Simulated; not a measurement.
Start of a relaxation of a free zigzag chain of Ni atoms:

```yaml
crystal:
  lattice:
    - [12.50000, 0.00000, 0.00000]
    - [0.00000, 11.00000, 0.00000]
    - [0.00000, 0.00000, 3.74000]
  atoms:
    - { symbol: Ni, position: [0.45160, 0.50000, 0.00000], spin: 1.0 }
    - { symbol: Ni, position: [0.54840, 0.50000, 0.50000], spin: 1.0 }
```

All values below come from PBE (plane waves to 420 eV, PAW). Mesh 1×1×82. Collinear spin, started with parallel moments. It repeats along c; a and b span vacuum. A hypothetical model. No Hubbard term is applied. Fermi–Dirac width 0.02 eV. Atoms and the period are free within the symmetry of the zigzag, which keeps the atoms evenly spaced along c.

Task: What does it relax into, and how much energy is released?

Result: The free energy falls by 0.089 eV a period. The end point is relaxed only within that symmetry: a fresh run on it finds a slightly lower electronic state with forces of 0.16 eV/Å along the chain, so it isn't a true minimum.

```yaml
crystal:
  lattice:
    - [12.50000, 0.00000, 0.00000]
    - [0.00000, 11.00000, 0.00000]
    - [0.00000, 0.00000, 3.40915]
  atoms:
    - { symbol: Ni, position: [0.44815, 0.50000, 0.00000] }
    - { symbol: Ni, position: [0.55185, 0.50000, 0.50000] }
```
